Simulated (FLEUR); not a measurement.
Convergence study of the k-point mesh for C (R-3m, 2 atoms in the cell)

```yaml
crystal:
  lattice:
    - [0.00000, 1.79242, 1.79242]
    - [1.79242, 0.00000, 1.79242]
    - [1.79242, 1.79242, 0.00000]
  atoms:
    - { symbol: C, position: [0.00805, 0.00805, 0.00805] }
    - { symbol: C, position: [0.25000, 0.25000, 0.25000] }
```

Computed with PBE, all-electron FLAPW (FLEUR), scalar-relativistic valence in FLEUR.

Base settings: Kmax = 4.5 1/bohr; GmaxXC = 18 1/bohr; xcFunctional = pbe; jspins = 1; l_soc = F; mode = hist; fermiSmearingEnergy = 0.00036749 Htr; mesh (inpgen div1-3) = 8 8 8; inpgen gamma flag = true; Gmax = 18 1/bohr.

Moved along: kpt_gamma.

The second cell is the first with its lattice scaled by 0.98.

Only quantities that move along the ladder and can be compared are tabulated.

Core times come from one kind of shared machine, to one figure; runs under 30 s give none.

The starting cell has typed, rounded lattice constants, without a prior relaxation at this level. Its lattice was rescaled by up to half a per cent. One atom was moved a little off its site on purpose. Values depend on the basis (sphere radii, cutoffs, local orbitals), which need not be converged. In the base run, forces exceed 1 eV/Å.

| kpt_div | free energy less the last step's (meV/atom) | energy of the compressed cell less the first (meV/atom) | largest difference of a force vector from the last step's (eV/Å) | core time / last (rough) |
|---|---|---|---|---|
| 3 3 3 | 300.46 | 28.55 | 0.254 | – |
| 4 4 4 | 64.51 | 32.58 | 0.081 | – |
| 5 5 5 | 13.01 | 28.81 | 0.032 | – |
| 6 6 6 | 5.81 | 27.00 | 0.006 | – |
| 7 7 7 | 3.07 | 24.52 | 0.001 | – |
| 8 8 8 | 0.10 | 28.82 | 0.001 | – |
| 9 9 9 | 0.84 | 27.03 | 0.001 | – |
| 10 10 10 | -0.07 | 26.86 | 0.001 | – |
| 11 11 11 | 0.10 | 28.32 | 0.000 | – |
| 12 12 12 | -0.03 | 27.09 | 0.000 | – |
| 14 14 14 | 0.65 | 26.81 | 0.000 | 0.1 |
| 15 15 15 | -0.18 | 27.50 | 0.000 | 0.1 |
| 17 17 17 | 0.05 | 27.68 | 0.000 | 0.2 |
| 18 18 18 | 0.12 | 27.05 | 0.000 | 0.2 |
| 20 20 20 | 0.05 | 27.25 | 0.000 | 0.2 |
| 23 23 23 | -0.08 | 27.55 | 0.000 | 0.4 |
| 25 25 25 | -0.07 | 27.74 | 0.000 | 0.4 |
| 28 28 28 | 0.07 | 27.22 | 0.000 | 0.7 |
| 31 31 31 | -0.11 | 27.52 | 0.000 | 0.7 |
| 34 34 34 | 0.00 | 27.37 | 0.000 | 1 |

Coarsest kpt_div that holds the free energy within 5 meV/atom of the last step, with all finer ones: 7 7 7; the step before is off by 5.8 meV/atom.

Coarsest kpt_div that holds the energy of the compressed cell less the first within 2 meV/atom of the last step, with all finer ones: 8 8 8; the step before is off by 2.9 meV/atom.

Coarsest kpt_div that holds the forces within 0.005 eV/Å of the last step, with all finer ones: 7 7 7; the step before is off by 0.006 eV/Å.
